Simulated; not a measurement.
```
CELL_PARAMETERS angstrom
      3.13023     0.00000     0.00000
      0.00000     5.01815     0.00000
      0.00000     0.00000    27.04971
ATOMIC_POSITIONS crystal
  Si 0.00000 0.99996 0.99951
  C  0.00000 0.37028 0.00153
  Si 0.50000 0.49359 0.03274
  C  0.50000 0.87116 0.03098
  Si 0.50000 0.99510 0.09778
  C  0.50000 0.37240 0.09894
  Si 0.00000 0.49422 0.13134
  C  0.00000 0.87207 0.13045
  Si 0.00000 0.99493 0.19678
  C  0.00000 0.37242 0.19745
  Si 0.50000 0.49470 0.23003
  C  0.50000 0.87236 0.22950
  Si 0.50000 0.99487 0.29571
  C  0.50000 0.37245 0.29616
  Si 0.00000 0.49483 0.32882
  C  0.00000 0.87244 0.32841
  Si 0.00000 0.99483 0.39457
  C  0.00000 0.37244 0.39498
  Si 0.50000 0.49487 0.42768
  C  0.50000 0.87245 0.42723
  Si 0.50000 0.99470 0.49336
  C  0.50000 0.37236 0.49389
  Si 0.00000 0.49493 0.52661
  C  0.00000 0.87242 0.52594
  Si 0.00000 0.99422 0.59205
  C  0.00000 0.37207 0.59294
  Si 0.50000 0.49510 0.62561
  C  0.50000 0.87240 0.62445
  Si 0.50000 0.99359 0.69065
  C  0.50000 0.37116 0.69241
  Si 0.00000 0.49996 0.72388
  C  0.00000 0.87028 0.72186
  Ga 0.00000 0.00685 0.79094
  N  0.00000 0.39926 0.78782
  Ga 0.50000 0.51569 0.82580
  N  0.50000 0.90041 0.82949
  Ga 0.50000 0.01569 0.89759
  N  0.50000 0.40041 0.89390
  Ga 0.00000 0.50685 0.93245
  N  0.00000 0.89926 0.93557
```

Level of theory: PBE (plane waves to 420 eV, PAW). Scalar-relativistic, without spin–orbit coupling; PBE gaps are too small against experiment. Its k-point mesh 8×5×1, Fermi–Dirac width 0.01 eV.

Question: This cell holds two materials in layers. Name them, and give its gap.

Answer: A (10-10) superlattice of 8 layers of SiC and 2 of GaN (both in the wurtzite type), in-plane lattice that of AlN; the cell holds Si16C16Ga4N4 (SiC held in this type, which need not be the stable form).
| Item | Result |
|---|---|
| strain of bulk SiC held on this lattice, in plane and along the normal | +1.24 and -1.11 %, then -0.14 % |
| strain of bulk GaN held on this lattice, in plane and along the normal | -2.73 and -4.30 %, then +2.30 % |
| PBE gap of the superlattice over the mesh and listed points off it | 2.55 eV |
